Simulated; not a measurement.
ZnS under load (space group Imm2), PBEsol with spin-orbit coupling, rigid bands run with an electronic-structure code. Condition of this run: uniaxial stress along [110] of -2 GPa (compression positive) (the target of the relaxation). Band gap 1.97 eV, N_c = 1.85e18 cm⁻³ and N_v = 2.30e19 cm⁻³ at 300 K, conductivity masses along z (a = (0.03, 2.71, 2.64) Å; b = (2.71, 0.03, 2.64) Å; c = (2.74, 2.74, 0.00) Å) of 0.177 mₑ (electrons) and 0.736 mₑ (holes). Take k_BT = 0.02585 eV.

Q: A film of it is 8 nm thick, with its normal along the direction named. Estimate the confinement energies in an infinite well.

A: ħ²π²/(2m t²) = 0.376 eV·nm²/(m/mₑ × t²) gives 33.2 meV for electrons and 7.98 meV for holes, so the gap would widen to about 2.01 eV. Finite barriers and nonparabolic bands lower this, and with several valleys or bands the heaviest mass along the normal sets the lowest level, not this average.

Q: What built-in voltage has an abrupt junction with N_A = 1e16 and N_D = 1e17 cm⁻³, all dopants ionised?

A: V_bi = E_g/e − (k_BT/e) ln(N_c N_v/(N_A N_D)) = 1.97 − 0.02585 × 10.66 = 1.69 V, for the computed gap.

Q: Find the intrinsic carrier density and the intrinsic Fermi level.

A: n_i = √(N_c N_v) exp(−E_g/2k_BT) = 6.52e18 × exp(−38.10) = 1.9e2 cm⁻³. The level lies (k_BT/2) ln(N_v/N_c) = 33 meV from mid-gap (positive towards the conduction band). Each 0.1 eV added to the gap lowers n_i by a factor of 6.9.

Rigid bands with the computed gap; masses take one relaxation time for all states.
